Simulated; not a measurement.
The reference is GaSe in the beta-GaS type structure (space group P6_3/mmc, No. 194; a = 3.769 Å, c = 15.964 Å; layered, stacked along the Cartesian z axis). Axes: x lies along a and z along c of the hexagonal cell.

One thing is altered: uniaxial strain ε_yy = +5.94 %, all other strain components held at zero, atoms relaxed at fixed cell.

All numbers come from PBE-D3(BJ), without spin-orbit coupling, earlier PAW set.

**Question.** Give the band edges at the high-symmetry points of the new zone, measured from its valence-band maximum.

**Answer.** 
```csv
point,valence edge (eV),conduction edge (eV)
Γ,0.00,0.31
Y,-1.82,1.18
C₀,-2.14,1.61
Σ₀,-2.14,1.61
Z,-0.90,0.98
A₀,-1.90,1.85
E₀,-1.90,1.85
T,-2.10,1.47
S,-1.75,0.79
R,-2.02,1.10
```

The gap is 0.31 eV, direct at Γ.

Whether these cells are dynamically stable was not tested. k-point labels follow each cell's own Brillouin zone.
